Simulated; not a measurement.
Start of a relaxation of (AlSb)6/(InAs)6 zinc blende (001) superlattice on AlSb +1.0%:

```
CELL_PARAMETERS angstrom
      4.44758     0.00000     0.00000
      0.00000     4.44758     0.00000
      0.00000     0.00000    36.85435
ATOMIC_POSITIONS crystal
  Al 0.00000 0.00000 0.00000
  Sb 0.50000 0.00000 0.04190
  Al 0.50000 0.50000 0.08379
  Sb 0.00000 0.50000 0.12569
  Al 0.00000 0.00000 0.16759
  Sb 0.50000 0.00000 0.20948
  Al 0.50000 0.50000 0.25138
  Sb 0.00000 0.50000 0.29328
  Al 0.00000 0.00000 0.33518
  Sb 0.50000 0.00000 0.37707
  Al 0.50000 0.50000 0.41897
  Sb 0.00000 0.50000 0.46087
  In 0.00000 0.00000 0.50253
  As 0.50000 0.00000 0.54397
  In 0.50000 0.50000 0.58541
  As 0.00000 0.50000 0.62684
  In 0.00000 0.00000 0.66828
  As 0.50000 0.00000 0.70971
  In 0.50000 0.50000 0.75115
  As 0.00000 0.50000 0.79259
  In 0.00000 0.00000 0.83402
  As 0.50000 0.00000 0.87546
  In 0.50000 0.50000 0.91690
  As 0.00000 0.50000 0.95833
```

These are PBE (plane waves to 420 eV, PAW) values and carry that method's errors. Spin–orbit coupling is left out. Its k-point mesh 7×7×1, Fermi–Dirac width 0.01 eV.

Held fixed: cell quantities a, b, angles; free forces relaxed under 0.02 eV/Å.

Problem. What does it relax into, and how much energy is released?

Solution. The energy falls by 0.259 eV, and the end has space group Pmm2, which the start had and the run cannot lower.

```
CELL_PARAMETERS angstrom
      4.44758     0.00000     0.00000
      0.00000     4.44758     0.00000
      0.00000     0.00000    36.67303
ATOMIC_POSITIONS crystal
  Al 0.00000 0.00000 0.99672
  Sb 0.50000 0.00000 0.03849
  Al 0.50000 0.50000 0.08038
  Sb 0.00000 0.50000 0.12239
  Al 0.00000 0.00000 0.16439
  Sb 0.50000 0.00000 0.20637
  Al 0.50000 0.50000 0.24838
  Sb 0.00000 0.50000 0.29033
  Al 0.00000 0.00000 0.33235
  Sb 0.50000 0.00000 0.37431
  Al 0.50000 0.50000 0.41642
  Sb 0.00000 0.50000 0.45782
  In 0.00000 0.00000 0.50568
  As 0.50000 0.00000 0.54710
  In 0.50000 0.50000 0.58862
  As 0.00000 0.50000 0.62996
  In 0.00000 0.00000 0.67139
  As 0.50000 0.00000 0.71278
  In 0.50000 0.50000 0.75418
  As 0.00000 0.50000 0.79559
  In 0.00000 0.00000 0.83697
  As 0.50000 0.00000 0.87837
  In 0.50000 0.50000 0.91971
  As 0.00000 0.50000 0.96169
```
